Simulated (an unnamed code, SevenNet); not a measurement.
LaBr3 (P6₃/m, No. 176): properties by level of theory

```csv
level (code),lattice constant a (Å),c axis length (Å)
SevenNet-l3i5 (SevenNet),8.157,4.499
PBE-D4 (unnamed code),7.948,4.497
r²SCAN-D4 (unnamed code),7.998,4.521
HSE06 (unnamed code),8.071,4.505
```

The unnamed code's density-functional and Hartree–Fock values are scalar-relativistic unless marked +SOC, with PAW data made under PBE.

Static lattice: no zero-point or thermal effects.

The unnamed code is an electronic-structure program.
